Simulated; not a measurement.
# Au: biaxial strain +1.50 %, plane normal [001], relaxed out of plane

Take Au in the fcc (Cu type) structure (space group Fm-3m, No. 225; a = 4.158 Å; relaxed with 0.1 eV smearing) as the base. Axes: x, y, z lie along the cube axes.

Now apply this change: biaxial strain +1.50 %, plane normal [001], relaxed out of plane (Cartesian); in-plane vectors clamped, the third vector and the atoms free.

The values are results of DFT with PBE, PAW potentials and a 420 eV plane-wave cutoff, no spin-orbit coupling, not measurements. Settings: 27×27×27 k-points, 0.1 eV Fermi–Dirac smearing.

The volume per atom goes up by 0.06 Å³ (17.97 Å³ → 18.03 Å³) and the space group goes from Fm-3m (No. 225) to I4/mmm (No. 139). The energy goes up by 1.0 meV/atom and the pressure (mean of the normal stresses, compression positive) goes from zero to -0.4 GPa. The band gap stays zero and the out-of-plane strain amounts to -2.63 %. The ratio −ε⊥/ε∥ amounts to 1.76 and the mean in-plane stress (compression positive) comes out as -0.6 GPa.

Final structure (turned so that z lies along the plane normal):

```
Au
1.0
    2.98417     0.00000     0.00000
    0.00000     2.98417     0.00000
    1.49208    -1.49208     2.02417
Au
1
Direct
  0.00000   0.00000   0.00000
```

Cost of the whole job for the changed cell (relaxation, final SCF and bands): roughly 100 core-seconds.

Whether these cells are dynamically stable was not tested.
